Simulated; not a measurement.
This concerns the energy change from cell B to cell A (1 La replaced by Cs, in a slab cell with one La per La plane, so the whole top La layer is replaced). Reaction: cell B + Cs (bcc) → cell A + La (P6₃/mmc). The sign is products less reactants.

Cell A: a slab of LaB6 (Pm-3m) cut along (100), 36 atoms, square cell of 4.15 Å (17.3 Å²), symmetry P4mm within 0.02 Å, 21.0 Å thick under 16 Å of vacuum, in-plane vectors held at the crystal's; planes from bottom to top: LaB | B4 | B | La | B | B4 | B | La | … | La | B | B4 | B | La | B | B4 | B | Cs, its two faces unlike (dipole correction applied); added, foreign or displaced atoms, above the top plane: Cs bound to 12 B at 3.27–3.47 Å; spin state with PBE: net moment 0.6 μB a cell, k-point mesh 5×5×1.
```yaml
crystal:
  lattice:
    - [4.15449, 0.00000, 0.00000]
    - [0.00000, 4.15449, 0.00000]
    - [0.00000, 0.00000, 36.77246]
  atoms:
    - { symbol: La, position: [0.99910, 0.00248, 0.22575] }
    - { symbol: B, position: [0.79893, 0.50235, 0.27327] }
    - { symbol: B, position: [0.19932, 0.50241, 0.27326] }
    - { symbol: B, position: [0.49906, 0.80219, 0.27327] }
    - { symbol: B, position: [0.49917, 0.20258, 0.27328] }
    - { symbol: B, position: [0.49910, 0.50248, 0.30767] }
    - { symbol: B, position: [0.49915, 0.50236, 0.23748] }
    - { symbol: La, position: [0.99903, 0.00237, 0.32886] }
    - { symbol: B, position: [0.79908, 0.50240, 0.38677] }
    - { symbol: B, position: [0.19902, 0.50235, 0.38676] }
    - { symbol: B, position: [0.49906, 0.80247, 0.38677] }
    - { symbol: B, position: [0.49904, 0.20244, 0.38676] }
    - { symbol: B, position: [0.49907, 0.50246, 0.42058] }
    - { symbol: B, position: [0.49906, 0.50253, 0.35280] }
    - { symbol: La, position: [0.99898, 0.00241, 0.44399] }
    - { symbol: B, position: [0.79923, 0.50245, 0.49974] }
    - { symbol: B, position: [0.19875, 0.50244, 0.49973] }
    - { symbol: B, position: [0.49899, 0.80269, 0.49973] }
    - { symbol: B, position: [0.49898, 0.20221, 0.49973] }
    - { symbol: B, position: [0.49894, 0.50249, 0.53366] }
    - { symbol: B, position: [0.49897, 0.50242, 0.46583] }
    - { symbol: La, position: [0.99891, 0.00245, 0.55628] }
    - { symbol: B, position: [0.79882, 0.50244, 0.61272] }
    - { symbol: B, position: [0.19886, 0.50241, 0.61272] }
    - { symbol: B, position: [0.49886, 0.80239, 0.61272] }
    - { symbol: B, position: [0.49883, 0.20244, 0.61271] }
    - { symbol: B, position: [0.49881, 0.50235, 0.64645] }
    - { symbol: B, position: [0.49885, 0.50243, 0.57877] }
    - { symbol: La, position: [0.99876, 0.00233, 0.67011] }
    - { symbol: B, position: [0.79838, 0.50225, 0.72541] }
    - { symbol: B, position: [0.19911, 0.50221, 0.72540] }
    - { symbol: B, position: [0.49868, 0.80194, 0.72542] }
    - { symbol: B, position: [0.49869, 0.20267, 0.72542] }
    - { symbol: B, position: [0.49867, 0.50234, 0.75819] }
    - { symbol: B, position: [0.49879, 0.50237, 0.69188] }
    - { symbol: Cs, position: [0.99892, 0.00226, 0.79741] }
```

Cell B: a slab of LaB6 (Pm-3m) cut along (100), 36 atoms, square cell of 4.15 Å (17.3 Å²), symmetry P4/mmm within 0.02 Å, 20.2 Å thick under 17 Å of vacuum, in-plane vectors held at the crystal's; planes from bottom to top: LaB | B4 | B | La | B | B4 | B | La | … | B | La | B | B4 | B | La | B | B4 | LaB; all atoms within 0.5 Å of the crystal's sites, in a cell too small to show a reconstruction; spin state with PBE: run without spin, k-point mesh 5×5×1.
```yaml
crystal:
  lattice:
    - [4.15449, 0.00000, 0.00000]
    - [0.00000, 4.15449, 0.00000]
    - [0.00000, 0.00000, 36.77246]
  atoms:
    - { symbol: La, position: [0.00000, 0.00000, 0.22590] }
    - { symbol: B, position: [0.79984, 0.50000, 0.27359] }
    - { symbol: B, position: [0.20016, 0.50000, 0.27359] }
    - { symbol: B, position: [0.50000, 0.79984, 0.27359] }
    - { symbol: B, position: [0.50000, 0.20016, 0.27359] }
    - { symbol: B, position: [0.50000, 0.50000, 0.30793] }
    - { symbol: B, position: [0.50000, 0.50000, 0.23784] }
    - { symbol: La, position: [0.00000, 0.00000, 0.32937] }
    - { symbol: B, position: [0.80005, 0.50000, 0.38703] }
    - { symbol: B, position: [0.19995, 0.50000, 0.38703] }
    - { symbol: B, position: [0.50000, 0.80005, 0.38703] }
    - { symbol: B, position: [0.50000, 0.19995, 0.38703] }
    - { symbol: B, position: [0.50000, 0.50000, 0.42088] }
    - { symbol: B, position: [0.50000, 0.50000, 0.35309] }
    - { symbol: La, position: [0.00000, 0.00000, 0.44420] }
    - { symbol: B, position: [0.80061, 0.50000, 0.50000] }
    - { symbol: B, position: [0.19939, 0.50000, 0.50000] }
    - { symbol: B, position: [0.50000, 0.80061, 0.50000] }
    - { symbol: B, position: [0.50000, 0.19939, 0.50000] }
    - { symbol: B, position: [0.50000, 0.50000, 0.53390] }
    - { symbol: B, position: [0.50000, 0.50000, 0.46610] }
    - { symbol: La, position: [0.00000, 0.00000, 0.55580] }
    - { symbol: B, position: [0.80005, 0.50000, 0.61297] }
    - { symbol: B, position: [0.19995, 0.50000, 0.61297] }
    - { symbol: B, position: [0.50000, 0.80005, 0.61297] }
    - { symbol: B, position: [0.50000, 0.19995, 0.61297] }
    - { symbol: B, position: [0.50000, 0.50000, 0.64691] }
    - { symbol: B, position: [0.50000, 0.50000, 0.57912] }
    - { symbol: La, position: [0.00000, 0.00000, 0.67063] }
    - { symbol: B, position: [0.79984, 0.50000, 0.72641] }
    - { symbol: B, position: [0.20016, 0.50000, 0.72641] }
    - { symbol: B, position: [0.50000, 0.79984, 0.72641] }
    - { symbol: B, position: [0.50000, 0.20016, 0.72641] }
    - { symbol: B, position: [0.50000, 0.50000, 0.76216] }
    - { symbol: B, position: [0.50000, 0.50000, 0.69207] }
    - { symbol: La, position: [0.00000, 0.00000, 0.77410] }
```

Reference: La (P6₃/mmc), 4 atoms in the cell, k-point mesh 18×18×6 on the run's own vectors. Conventional cell: a = 3.7694 Å, b = 3.7694 Å, c = 12.1134 Å, α = 90.00°, β = 90.00°, γ = 120.00°.

Reference: Cs (bcc, Im-3m), 1 atom in the cell, k-point mesh 14×14×14 on the run's own vectors. Conventional cell: a = b = c = 6.153 Å, α = β = γ = 90.00°.

Computed with an electronic-structure code (plane waves, PAW), its PAW set soft_1, cutoff 420 eV, 500 eV for r2SCAN. The structures are at rest with PBE, within the held lattices; other levels are single points on them. Neutral cells; Fermi-Dirac smearing of at most 0.10 eV in the solids, energies taken to zero width. The lattices are those relaxed with PBE, so at other levels the solids can be strained, which adds to the spread. Larger cells are relaxed from a start prepared with the learned potential CHGNet, on a coarser mesh till forces fall under 0.03 eV/Å, which some starts already meet. A dispersion term (D3(BJ), or D4 for r2SCAN) was computed beside these levels and is taken off wherever the name lacks it. Space groups of crystals are read within 0.01 Å. Nuclei at rest; no vibrational terms. No structure search was made; lower ones may exist. The runs are scalar-relativistic, without spin-orbit coupling. No search over spin orders was made beyond those shown. No correction for cell size.

Problem. What is the computed value (PBE)?

Solution. 1.97 eV, for cell B + Cs (bcc) → cell A + La (P6₃/mmc).

Problem. List the value at the remaining levels and say how far they part.

Solution. 
| Functional | value (eV) | less PBE |
|---|---|---|
| r2SCAN | 1.91 | -0.06 |

The levels shown span 0.06 eV, from r2SCAN (1.91) to PBE (1.97).

The program is an electronic-structure code.
